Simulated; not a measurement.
## CuI: energy against volume

CuI (zinc blende, F-43m, 26.189 Å³/atom at rest, cube axes along x, y and z) under an equal strain ε along all three axes. PBEsol in a plane-wave DFT program (PAW, default set), 420 eV, 10×10×10 Γ-centred mesh, Fermi-Dirac smearing 0.05 eV; ions are relaxed within the symmetry of each cell.

Here V stands for volume and E for E less E0.

```
volume (Å³/atom)  E less E0 (meV/atom)  pressure (GPa)
----------------  --------------------  --------------
24.649                           15.81            3.50
25.028                            8.70            2.52
25.411                            3.78            1.61
25.798                            0.93            0.77
26.189                            0.00            0.00
26.584                            0.88           -0.71
26.983                            3.48           -1.36
27.385                            7.68           -1.96
27.792                           13.37           -2.51
28.618                               ?               ?
```

Q: Fit E against V with the third-order Birch-Murnaghan form, a cubic in V^(-2/3), and predict the withheld value at V = 28.618.

A: With u = V^(-2/3) - 0.1134, the rows have u = 0.0046684, 0.0034735, 0.0022961, 0.0011362, -0.0000067, -0.0011327, -0.0022422, -0.0033327, -0.0044100. Least squares gives E = -0.004 + 8.6·u + 706238·u² + 3737704·u³. Residuals (row less fit): 0.002, -0.003, -0.004, 0.007, 0.004, -0.007, -0.005, 0.007, -0.002; standard error 0.007 (degrees of freedom: 5). Its minimum lies at u = -0.0000061, so V0 = (0.1133939)^(-3/2) = 26.19. There d²E/du² = 1412000 and d³E/du³ = 2.243e7, so B0 = (4/9) × 26.19^(-7/3) × 1412000 × 0.160218 = 49.4 GPa (the last factor turns the table's units into GPa). At the withheld row, u = -0.0065174, so E = -0.004 + 8.6 × (-0.0065174) + 706238 × (-0.0065174)² + 3737704 × (-0.0065174)³ = 28.904 meV/atom. The calculation gives 28.87 meV/atom, 0.034 meV/atom below the prediction (0.1 % of the range of E in the table). The row lies outside the fitted rows, so this is an extrapolation. From the scatter of the fitted rows alone, a prediction at this place has a standard error of 0.027 meV/atom, so the miss is 1.3 times that.

Other structures, which can take over under pressure, weren't tried. Rows are the converged runs of the series near zero and its far end; series whose fitted rows scatter by over a few per cent of the range, as at a crossing or softening among them, aren't shown in this form.
